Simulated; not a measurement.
**Al₄C₃ (R-3m, No. 166)**

The numbers are results of rVV10 (plane waves, PAW), not measurements.

Numerical settings: plane-wave cutoff 500 eV, scalar-relativistic PAW data made under PBE.

Cell: relaxed at this level.

equilibrium volume per atom: 11.72 Å³/atom
lattice constant a: 3.359 Å
c axis length: 25.198 Å

Computing time: very roughly 2.2 core-minutes.

The program is a code for electronic structure.
